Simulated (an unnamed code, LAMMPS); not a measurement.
How well does each level of theory give the dielectric constant ε0 (ions relaxed) of corundum Ga₂O₃ (metastable phase)?

Reference value: 14.1 ± 0.1 (measured, temperature not stated, no zero-point or thermal correction, mean of the two values across and the one along c; as tabulated in Stokey et al. (2021), arXiv:2108.12058).

Problem. Put these levels in order of the dielectric constant ε0 (ions relaxed) that they give for corundum Ga₂O₃ (metastable phase), smallest first: PBE (unnamed code), ionic model bush1994 (shell model, LAMMPS), ionic model cherry1995 (shell model, LAMMPS).

Solution. ionic model cherry1995 (5.15), ionic model bush1994 (11.7), PBE (16.4)

Unless a cell is named, each level is at its own relaxed cell (ionic model bush1994 9.60, ionic model cherry1995 9.18, PBE 10.06 Å³/atom).

Differences against the reference: ionic model bush1994 -17.0 %, ionic model cherry1995 -63 %, PBE +16.3 %.

The measured value isn't corrected to a static lattice, so vibrations enter the comparison. For crystals that are not cubic the mean over three axes is given.  Each level is taken at its own relaxed cell. The unnamed code's density-functional and Hartree–Fock values are scalar-relativistic unless marked +SOC, with PAW data made under PBE.

Empirical potentials (ionic model bush1994, ionic model cherry1995) are fitted to chosen data: where that held the value shown, agreement is built in, and what lay outside the fit can be far off.

Differences are worked out from the printed values.
